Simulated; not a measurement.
Formation energy of the localised charge states of Ag on the Zr site in metastable polar orthorhombic ZrO2 (start: the Zr site; 96-site cell, 2×2×2 shifted sampling) against the Fermi level, O-rich (Δμ(Zr) = -10.19 eV, Δμ(Ag) = -0.14 eV, bounded by Ag2O (Pn-3m); only phases computed here count, gases as isolated molecules at 0 K). All values below come from PBE, PAW (plane waves to 420 eV).

Charges with a result: +1, 0, −1, −2, −3. Others weren't obtained, and one of them could lie lower, also by skipping a charge.

Details: 96-site cell; 2×2×2 shifted k-points; charged states image-corrected; energies good to tenths of an eV; flagged in the runs: a host whose relaxation on this sampling wasn't shown to rest, a strain field that reaches the edge of the cell.

Left out: charge +1 (level within 0.1 eV of a band edge or past it).

```tsv
E_F − E_VBM (eV)	q = 0	q = −1	q = −2	q = −3
0.00	1.92	2.34	3.45	5.19
0.42	1.92	1.91	2.60	3.91
0.85	1.92	1.49	1.75	2.64
1.27	1.92	1.06	0.90	1.36
1.70	1.92	0.64	0.05	0.09
2.12	1.92	0.21	-0.80	-1.19
2.55	1.92	-0.21	-1.65	-2.46
2.98	1.92	-0.64	-2.50	-3.74
3.40	1.92	-1.06	-3.35	-5.01
```

Crossings of the lowest lines: (0/−1) at 0.42 eV; (−1/−2) at 1.11 eV; (−2/−3) at 1.74 eV.
